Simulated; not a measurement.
**Several settings converged on Pt3Pb (P4mm, 4 atoms in the cell)**

```xyz
4
Lattice="4.1202 0.0000 0.0000 0.0000 4.1202 0.0000 0.0000 0.0000 4.1202" Properties=species:S:1:pos:R:3 pbc="T T T"
Pt     2.0601     0.0000     2.0601
Pt     0.0500     2.0601     2.0601
Pt     2.0601     2.0601     0.0000
Pb     0.0000     0.0000     0.0000
```

Base method: LDA (PW92), default PAW files made with PBE (plane waves).

Base settings: basis.ecutwfc = 420 eV; kpoints.mp_grid.grid = 8 8 8; hamiltonian.xc = lda; hamiltonian.pseudopotentials = {kind: paw} (the program's default PAW files); scf.occupations.method = fermi_dirac; scf.occupations.width = 0.1 eV.

The count of work is k-points × plane waves × bands × iterations; it is no time. 

**The k-point mesh at a smearing width of 0.02 eV**

In this ladder: scf.occupations.width = 0.02 eV.

Only quantities that move along the ladder and can be compared are tabulated.

| kpoints.mp_grid.grid | free energy less the last step's (meV/atom) | pressure (GPa) | largest difference of a force vector from the last step's (eV/Å) | count of work / last |
|---|---|---|---|---|
| 3 3 3 | 36.93 | -10.05 | 0.047 | 0.011 |
| 4 4 4 | -8.69 | -11.06 | 0.003 | 0.033 |
| 5 5 5 | -0.20 | -11.20 | 0.018 | 0.033 |
| 6 6 6 | -0.76 | -10.94 | 0.001 | 0.073 |
| 7 7 7 | -2.69 | -11.03 | 0.006 | 0.073 |
| 9 9 9 | -0.35 | -10.96 | 0.001 | 0.14 |
| 11 11 11 | 0.22 | -10.95 | 0.001 | 0.23 |
| 16 16 16 | 0.04 | -10.95 | 0.000 | 0.74 |
| 19 19 19 | 0.00 | -10.96 | 0.000 | 1.0 |

Coarsest kpoints.mp_grid.grid that holds the free energy within 5 meV/atom of the last step, with all finer ones: 5 5 5, at 0.033 of the last step's count of work; the step before is off by 8.7 meV/atom.

Coarsest kpoints.mp_grid.grid that holds the pressure within 0.05 GPa of the last step, with all finer ones: 9 9 9, at 0.14 of the last step's count of work; the step before is off by 0.07 GPa.

Coarsest kpoints.mp_grid.grid that holds the forces within 0.005 eV/Å of the last step, with all finer ones: 9 9 9, at 0.14 of the last step's count of work; the step before is off by 0.006 eV/Å.

**The width of Fermi-Dirac smearing**

In this ladder: kpoints.mp_grid.grid = 13 13 13.

Narrow widths need finer meshes than wide ones, so the last steps can hold mesh noise.

Only quantities that move along the ladder and can be compared are tabulated; pressure and forces are left out, as mesh noise rules them at narrow widths.

```csv
scf.occupations.width,free energy less the last step's (meV/atom),energy extrapolated to zero width less the last step's (meV/atom)
1 eV,-1050.04,61.34
0.5 eV,-220.07,41.76
0.3 eV,-62.59,14.62
0.2 eV,-22.48,4.61
0.1 eV,-3.86,-0.01
0.05 eV,0.00,0.00
```

Widest scf.occupations.width that holds the energy extrapolated to zero width within 2 meV/atom of the last step, with all finer ones: 0.1 eV; the step before is off by 4.6 meV/atom.

Widest scf.occupations.width that holds the free energy within 5 meV/atom: not settled: the last two steps still differ by 3.9 meV/atom, over half the tolerance, so the ladder does not show it.

The extrapolation to zero width removes most of the smearing's effect on the energy.

**The width of cold smearing**

In this ladder: kpoints.mp_grid.grid = 13 13 13; scf.occupations.method = cold.

Narrow widths need finer meshes than wide ones, so the last steps can hold mesh noise.

Only quantities that move along the ladder and can be compared are tabulated; pressure and forces are left out, as mesh noise rules them at narrow widths.

| scf.occupations.width | free energy less the last step's (meV/atom) |
|---|---|
| 0.5 eV | 7.81 |
| 0.3 eV | 2.50 |
| 0.2 eV | 0.63 |
| 0.1 eV | 0.01 |
| 0.05 eV | 0.00 |

Widest scf.occupations.width that holds the free energy within 2 meV/atom of the last step, with all finer ones: 0.2 eV; the step before is off by 2.5 meV/atom.

On the base run: the starting cell comes from a database of computed structures (which also holds hypothetical and non-ambient phases and stackings), without a prior relaxation at this level. Its lattice was rescaled by up to half a per cent. One atom was moved a little off its site on purpose. Spin polarisation is off. In the base run, with a pressure of about -11 GPa the cell is away from its equilibrium volume at this level. The program's pressure includes its estimate of the finite-basis (Pulay) stress.

Left out of this page: 4 runs of the series outside the window shown, repeating another row's setting, or not comparable; 1 run of the series unsound by tests on forces, stress, charge or solver warnings.

Keys are those of the program.
